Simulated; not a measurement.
Consider MoS2 in the 2H-MoS2 type structure (space group P6_3/mmc, No. 194; a = 3.173 Å, c = 12.437 Å; layered, stacked along the Cartesian z axis).

Structures relaxed with r2SCAN+rVV10 (plane waves to 500 eV, PAW, no SOC), earlier PAW set.

Base:

Simulated powder pattern, Co Kα, λ = 1.79026 Å (kinematic, ideal powder, no thermal factors, no anomalous dispersion; the 8 strongest lines at most, above 2 %, up to 2θ = 90°):

```json
[
 {"2θ (°)": "16.55", "I/Imax (%)": "100", "hkl": "(002)"},
 {"2θ (°)": "38.02", "I/Imax (%)": "27", "hkl": "(100)"},
 {"2θ (°)": "38.97", "I/Imax (%)": "15", "hkl": "(101)"},
 {"2θ (°)": "41.72", "I/Imax (%)": "15", "hkl": "(102)"},
 {"2θ (°)": "46.01", "I/Imax (%)": "72", "hkl": "(103)"},
 {"2θ (°)": "58.08", "I/Imax (%)": "35", "hkl": "(105)"},
 {"2θ (°)": "68.69", "I/Imax (%)": "18", "hkl": "(110)"},
 {"2θ (°)": "71.22", "I/Imax (%)": "12", "hkl": "(112)"}
]
```

Perturbation: Bi takes the place of Mo on all its sites, then cell and atoms are relaxed.

Problem. Where do the lines fall after the change?

Solution. 
Simulated powder pattern, Co Kα, λ = 1.79026 Å (kinematic, ideal powder, no thermal factors, no anomalous dispersion; the 8 strongest lines at most, above 2 %, up to 2θ = 90°):

```
2θ (°)  I/Imax (%)    hkl
------  ----------  -----
18.44           76  (002)
30.94           39  (100)
32.34           76  (101)
36.26           23  (102)
42.08          100  (103)
55.03           32  (110)
57.54           24  (105)
58.55           26  (112)
```

The indices refer to each structure's own conventional cell; one index is shown for lines that coincide.

No phonon test of stability was made. As relaxed here, BiS2 is a hypothetical phase, not in the database extracts checked. All final runs are without spin polarisation. BiS2 changed shape or symmetry markedly on relaxing and may have left the parent's structure type.

The program is an electronic-structure code.
